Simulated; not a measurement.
Consider KNbO$_{3}$ in the cubic perovskite structure (space group Pm-3m, No. 221; a = 4.026 Å).

The other end (x = 1) is KNbSe₃ in the cubic perovskite structure (space group Pm-3m, No. 221; a hypothetical phase, not in the database extracts checked): 26.90 Å³/atom, gap zero; this end may not be an ambient phase.

The values are results of an electronic-structure code, PBE, PAW, cutoff 420 eV, no spin-orbit coupling, not measurements.

Se replaces a fraction x of O; each row is one arrangement (x, atoms in the cell, starting space group or random), fully relaxed.

One change was made to it. Results:

```tsv
quantity	base	after
deviation of the volume from the linear (Vegard-type) interpolation	–	-2.9 %
band gap	1.53 eV	zero
mixing energy (to 0.01 eV only: unlike meshes or grids) (against an end that may be hypothetical)	–	+0.10 eV/atom
```

**Question.** Which change produced these results?
A. x(Se) = 0.5, 10 atoms, Pmm2
B. x(Se) = 0.167, 10 atoms, Pmmm
C. x(Se) = 0.167, 10 atoms, P4/mmm
D. x(Se) = 0.667, 10 atoms, Imma
E. x(Se) = 0.333, 10 atoms, Pmm2

**Answer.** D, x(Se) = 0.667, 10 atoms, Imma. For comparison, the deviation of the volume from the linear in the other runs: x(Se) = 0.167, 10 atoms, P4/mmm gives +1.1 %; x(Se) = 0.5, 10 atoms, Pmm2 gives +0.2 %; x(Se) = 0.333, 10 atoms, Pmm2 gives +11.3 %; x(Se) = 0.167, 10 atoms, Pmmm gives +0.9 %.

These are small ordered cells, not random alloys; other orderings at the same x differ. Whether these cells are dynamically stable was not tested. No Hubbard U is applied, and correlation can decide whether such a compound is a metal. The final runs are not spin-polarised. Many cubic perovskites are stable only at high temperature; tilts and polar distortions were not tested. KNbSe3 has a high density of states at the Fermi level and may be magnetic at this level. Under x(Se) = 0.167, 10 atoms, P4/mmm, x(Se) = 0.333, 10 atoms, Pmm2 and x(Se) = 0.167, 10 atoms, Pmmm the cell changed shape so far that it is another structure. This is not the structure that KNbO3 has at room temperature and ambient pressure.
